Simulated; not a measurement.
The reference is SiC in the zinc blende structure (space group F-43m, No. 216; a = 4.3798 Å). Axes: x, y, z lie along the cube axes.

(Cell as relaxed with PBE.)

Levels (PAW): PBE (420 eV, no spin-orbit coupling); r2SCAN (500 eV, scalar-relativistic without spin-orbit coupling).

Each level relaxes its own structure.

```json
[
 {"base": "volume per atom", "PBE": "10.50 Å³", "r2SCAN": "10.33 Å³"},
 {"base": "lattice parameter a", "PBE": "4.380 Å", "r2SCAN": "4.356 Å"},
 {"base": "band gap", "PBE": "1.37 eV", "r2SCAN": "1.71 eV"}
]
```

Now apply this change: the cell is stretched by 1.05 % along x with no lateral relaxation, atoms relaxed at fixed cell.

```json
[
 {"quantity": "band gap", "PBE": "1.33 eV", "r2SCAN": "?"},
 {"quantity": "energy relative to the base (free energy F)", "PBE": "+1.4 meV/atom", "r2SCAN": "?"},
 {"quantity": "electron mass", "PBE": "0.68 mₑ along k, 0.23 mₑ across (at X)", "r2SCAN": "?"},
 {"quantity": "pressure (mean of the normal stresses, compression positive)", "PBE": "-2.19 GPa", "r2SCAN": "?"},
 {"quantity": "smallest direct gap", "PBE": "4.51 eV", "r2SCAN": "?"}
]
```

Given the PBE results, estimate those of r2SCAN.


- band gap, r2SCAN: 1.66 eV
- energy relative to the base (free energy F), r2SCAN: +1.5 meV/atom
- electron mass, r2SCAN: 0.64 mₑ along k, 0.23 mₑ across (at X)
- pressure (mean of the normal stresses, compression positive), r2SCAN: -2.33 GPa
- smallest direct gap, r2SCAN: 5.02 eV

PBE's band gap lies 0.336 eV below r2SCAN's; PBE's pressure lies 0.148 GPa above r2SCAN's; PBE's smallest direct gap lies 0.51 eV below r2SCAN's. Neither level is exact; r2SCAN is the comparison here, not a measurement.

The cells carry an imposed strain or load. Masses are band curvatures over ±0.01 Å⁻¹ around the edge. Along k means along the line from Γ to the band edge. No phonon test of stability was made.
